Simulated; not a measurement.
Results of r²SCAN-D4 (PAW) for brucite Mg(OH)2 (model structure).

Rigid layers of the crystal as relaxed at this level are moved apart or together:

```json
[
 {"run": "1", "k mesh": "12×12×8", "layer repeat (Å)": "4.47", "energy against free layers (meV/Å²)": "-29.66", "gap on the mesh (eV)": "5.542"},
 {"run": "2", "k mesh": "12×12×8", "layer repeat (Å)": "4.62", "energy against free layers (meV/Å²)": "-31.34", "gap on the mesh (eV)": "5.308"},
 {"run": "3", "k mesh": "12×12×8", "layer repeat (Å)": "4.77", "energy against free layers (meV/Å²)": "-30.50", "gap on the mesh (eV)": "5.069"},
 {"run": "4", "k mesh": "12×12×8", "layer repeat (Å)": "4.97", "energy against free layers (meV/Å²)": "-27.35", "gap on the mesh (eV)": "4.762"},
 {"run": "5", "k mesh": "12×12×6", "layer repeat (Å)": "5.27", "energy against free layers (meV/Å²)": "-21.29", "gap on the mesh (eV)": "4.355"},
 {"run": "6", "k mesh": "12×12×6", "layer repeat (Å)": "5.77", "energy against free layers (meV/Å²)": "-12.60", "gap on the mesh (eV)": "3.871"},
 {"run": "7", "k mesh": "12×12×6", "layer repeat (Å)": "6.77", "energy against free layers (meV/Å²)": "-4.10", "gap on the mesh (eV)": "3.522"},
 {"run": "8", "k mesh": "12×12×4", "layer repeat (Å)": "8.77", "energy against free layers (meV/Å²)": "-0.68", "gap on the mesh (eV)": "3.690"}
]
```

The lowest energy of these points lies at a layer repeat of 4.62 Å.

A model structure was made by putting elements into a prototype or built by hand; it is no filed structure, need not be a known phase, and can be a saddle point held by its symmetry.

The program is an electronic-structure code.
